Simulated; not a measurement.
# ZnS: response to strain

Start from ZnS in the wurtzite structure (space group P6_3mc, No. 186; a = 3.8451 Å, c = 6.3057 Å). Axes: x lies along a and z along c of the hexagonal cell.

Strains are applied to the cell and any free atomic positions relax; under stress the whole cell relaxes.

All numbers come from PBE, PAW, 420 eV (without spin-orbit coupling), earlier PAW set.

Candidates:
(a) uniaxial strain ε_zz = +3.93 %
(b) isotropic strain +5.88 %
(c) isotropic strain −1.69 %
(d) uniaxial stress, 5 GPa tension along x

Notes on the quantities. energy relative to the base: free energy F.

Q: Order them by energy relative to the base, lowest first.

A: (c) isotropic strain −1.69 % (+12 meV/atom), (a) uniaxial strain ε_zz = +3.93 % (+12 meV/atom), (d) uniaxial stress, 5 GPa tension along x (+21 meV/atom), (b) isotropic strain +5.88 % (+111 meV/atom)

Beyond what the load breaks, stability against distortions was not tested.
